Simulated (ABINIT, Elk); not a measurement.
An Elk input for a self-consistent single point of TiB2 (P1, 3 atoms in the cell) (DFT, PBE, all-electron FP-LAPW, Elk's shipped species files, APW+lo basis with extra local orbitals):

```
tasks
  0

xctype
  20

rgkmax
  7.5

gmaxvr
  16.0

nxlo
  2

lorbcnd
  .true.

rmtscf
  0.84

lmaxi
  2

stype
  3

swidth
  0.00183747

scale
  5.7181787

avec
    1.0000000000    0.0000000111    0.0000000000
   -0.5000000096    0.8660253982    0.0000000000
    0.0000000000    0.0000000000    1.0670339876

sppath
  './'

atoms
  2   : nspecies
  'Ti.in'   : spfname
  1   : natoms; atposl, bfcmt below
  0.0076600000  0.0019010000  0.0002530000    0.0 0.0 0.0
  'B.in'   : spfname
  2   : natoms; atposl, bfcmt below
  0.3262450000  0.6633750000  0.5032310000    0.0 0.0 0.0
  0.6660940000  0.3347240000  0.4965160000    0.0 0.0 0.0

ngridk
  8 8 7
```

Give the ABINIT input for the same structure, mesh, smearing and functional.

This is the input that was run; spellings and numerical settings could be chosen otherwise.

```
# TiB2, JTH v2.0 PBE PAW
pp_dirpath "./"
pseudos "Ti.GGA_PBE-JTH.xml, B.GGA_PBE-JTH.xml"
acell 3*1.0
rprim
         5.7181789723    0.0000000000    0.0000000000
        -2.8590894861    4.9520877808    0.0000000000
         0.0000000000    0.0000000000    6.1014910194
natom 3
ntypat 2
znucl 22 5
typat 1 2 2
xred
         0.0076600000    0.0019010000    0.0002530000
         0.3262450000    0.6633750000    0.5032310000
         0.6660940000    0.3347240000    0.4965160000
ecut 816 eV
pawecutdg 1633 eV
pawovlp -1
pawxcdev 0
ixc 11
occopt 3
tsmear 0.05 eV
nband 14
kptopt 1
ngkpt 8 8 7
nshiftk 1
shiftk 0 0 0
nstep 80
tolvrs 1.0e-11
prtwf 0
prtden 0
enunit 1
```

Basis settings and potentials, where a program has them, do not carry over. This input uses DFT, PBE, plane waves, PAW (JTH v2.0 PBE PAW).

The starting cell comes from a database of computed structures (which also holds hypothetical and non-ambient phases and stackings), without a prior relaxation at this level. Its atoms were displaced at random from the sites of space group no. 191.
